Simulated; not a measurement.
Start from GaSe in the beta-GaS type structure (space group P6_3/mmc, No. 194; layered, stacked along the Cartesian z axis).

```yaml
crystal:
  lattice:
    - [3.70487, 0.00000, 0.00000]
    - [-1.85243, 3.20851, 0.00000]
    - [0.00000, 0.00000, 15.50793]
  atoms:
    - { symbol: Ga, position: [0.33333, 0.66667, 0.17222] }
    - { symbol: Ga, position: [0.66667, 0.33333, 0.67222] }
    - { symbol: Ga, position: [0.66667, 0.33333, 0.82778] }
    - { symbol: Ga, position: [0.33333, 0.66667, 0.32778] }
    - { symbol: Se, position: [0.33333, 0.66667, 0.59616] }
    - { symbol: Se, position: [0.66667, 0.33333, 0.09616] }
    - { symbol: Se, position: [0.66667, 0.33333, 0.40384] }
    - { symbol: Se, position: [0.33333, 0.66667, 0.90384] }
```

Calculations: DFT with PBEsol-D3(BJ), PAW potentials and a 420 eV plane-wave cutoff, no spin-orbit coupling, earlier PAW set.

One change was made to it. Results:

| quantity | base | after |
|---|---|---|
| band gap | 0.82 eV | zero |
| lattice parameter a | 3.705 Å | 3.571 Å |

Question: Name the change that was made.
A. Ga → As
B. Se → S
C. Ga → Ge

Answer: C, Ga → Ge. For comparison, the lattice parameter a in the other runs: Ga → As gives 3.387 Å; Se → S gives 3.534 Å.

Whether these cells are dynamically stable was not tested. As relaxed here, GeSe and AsSe are hypothetical phases, not in the database extracts checked. All final runs are without spin polarisation. GeSe and AsSe changed shape or symmetry markedly on relaxing and may have left the parent's structure type. Gaps under 0.05 eV, about the width of the smearing, are given as zero. A zero or small gap of GeSe can be the functional's error rather than a property of the material.
